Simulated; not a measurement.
Cell of (MgTe)6/(CdTe)6 wurtzite (0001) superlattice on CdTe (MgTe and CdTe held in this type, which need not be the stable form), with its geometry taken from a PBE run:

```xyz
24
Lattice="4.6746 0.0000 0.0000 -2.3373 4.0483 0.0000 0.0000 0.0000 45.2258" Properties=species:S:1:pos:R:3 pbc="T T T"
Mg     0.0000     2.6989    -0.0230
Te     0.0000     2.6989     2.8020
Mg     2.3373     1.3494     3.6850
Te     2.3373     1.3494     6.5077
Mg     0.0000     2.6989     7.3899
Te     0.0000     2.6989    10.2125
Mg     2.3373     1.3494    11.0946
Te     2.3373     1.3494    13.9172
Mg     0.0000     2.6989    14.7996
Te     0.0000     2.6989    17.6220
Mg     2.3373     1.3494    18.4987
Te     2.3373     1.3494    21.3264
Cd     0.0000     2.6989    22.2943
Te     0.0000     2.6989    25.1641
Cd     2.3373     1.3494    26.1241
Te     2.3373     1.3494    28.9960
Cd     0.0000     2.6989    29.9572
Te     0.0000     2.6989    32.8292
Cd     2.3373     1.3494    33.7904
Te     2.3373     1.3494    36.6625
Cd     0.0000     2.6989    37.6232
Te     0.0000     2.6989    40.4953
Cd     2.3373     1.3494    41.4607
Te     2.3373     1.3494    44.3317
```

Level of theory: HSE06 (plane waves to 420 eV, PAW). No spin–orbit coupling. Its k-point mesh 6×6×1, Fermi–Dirac width 0.01 eV. HSE06 ran on meshes of its own (6×6×1); its edges and gaps are taken over the mesh and over extra points off it, mostly where PBE has its edges.

**Question.** Give the plane-averaged electrostatic potential energy of an electron along the normal (the smooth PAW potential), about its mean over the cell.

**Answer.** (z (Å), V (eV)): (0.000, -5.75); (0.707, 1.41); (1.555, 3.37); (2.261, -0.06); (3.109, -2.03); (3.816, -4.63); (4.523, 2.06); (5.371, 3.09); (6.077, 0.13); (6.925, -3.53); (7.632, -3.38); (8.339, 2.57); (9.186, 2.56); (9.893, 0.51); (10.741, -4.90); (11.448, -2.07); (12.296, 3.37); (13.002, 1.79); (13.709, 0.91); (14.557, -5.84); (15.264, -0.78); (16.112, 3.56); (16.818, 0.98); (17.525, 1.06); (18.373, -6.18); (19.080, 0.42); (19.928, 3.69); (20.634, 0.51); (21.341, 0.89); (22.189, -4.33); (22.896, 0.17); (23.744, 3.82); (24.450, 0.56); (25.157, 0.94); (26.005, -4.49); (26.711, 0.02); (27.559, 3.79); (28.266, 0.61); (28.973, 0.99); (29.821, -4.59); (30.527, -0.12); (31.375, 3.76); (32.082, 0.68); (32.789, 1.03); (33.637, -4.69); (34.343, -0.26); (35.191, 3.73); (35.898, 0.75); (36.746, 0.25); (37.453, -4.78); (38.159, -0.40); (39.007, 3.70); (39.714, 0.84); (40.562, 0.39); (41.269, -4.85); (41.975, -0.57); (42.823, 3.62); (43.530, 0.83); (44.378, 0.53); (45.084, -6.34)
